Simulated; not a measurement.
Consider MoTe$_{2}$ in the 2H-MoS2 type structure (space group P6_3/mmc, No. 194; a = 3.542 Å, c = 14.182 Å; layered, stacked along the Cartesian z axis).

The other end (x = 1) is MoS$_{2}$ (space group P6_3/mmc, No. 194; layered, stacked along the Cartesian z axis): 18.08 Å³/atom, gap 1.01 eV.

Level of theory: plane-wave PAW DFT at the r2SCAN+rVV10 level (unnamed code 500 eV), scalar-relativistic without spin-orbit coupling, earlier PAW set.

Base values:

- Valence-band top at Γ: 0.00, -0.50, -0.98 eV
- Volume per atom: 25.68 Å³
- Band gap: 0.87 eV

It is then changed as follows: S replaces 75.0 % of the Te, ordered in a cell of 12 atoms (starting symmetry P-3m1) and fully relaxed.

Tabulated Pauling electronegativity and covalent radius: Te 2.10, 1.38 Å; S 2.58, 1.05 Å.

Starting cell:

```
CELL_PARAMETERS angstrom
     -1.62873    -2.82105     0.00000
     -1.62873     2.82105     0.00000
      0.00000     0.00000   -26.08599
ATOMIC_POSITIONS crystal
  Mo 0.66667 0.33333 0.62500
  Mo 0.66667 0.33333 0.12500
  Mo 0.33333 0.66667 0.87500
  Mo 0.33333 0.66667 0.37500
  S  0.66667 0.33333 0.93826
  Te 0.66667 0.33333 0.43826
  S  0.33333 0.66667 0.68826
  S  0.33333 0.66667 0.18826
  Te 0.33333 0.66667 0.56174
  S  0.33333 0.66667 0.06174
  S  0.66667 0.33333 0.81174
  S  0.66667 0.33333 0.31174
```

Question: Estimate the effect on the valence-band top at Γ, volume per atom, mixing energy and band gap.

Answer: The valence-band top at Γ (three highest levels, from the VBM) goes from 0.00, -0.50, -0.98 eV to 0.00, -0.17, -0.56 eV; the volume per atom falls by 5.87 Å³, from 25.68 Å³ to 19.81 Å³; the mixing energy is +60 meV/atom; the band gap falls by 0.53 eV (0.87 eV → 0.34 eV).

The mixed cell holds four layers along z, the MoTe$_{2}$ cell two. Zone folding therefore brings extra levels to Γ in the mixed cell, and the two lists of levels don't correspond one to one: their closer spacing is not an effect of composition alone.

Each cell is one ordered arrangement of few atoms, which overstates ordering effects compared with a random alloy. With Te present, leaving out spin-orbit coupling can change the band edges. Whether these cells are dynamically stable was not tested.
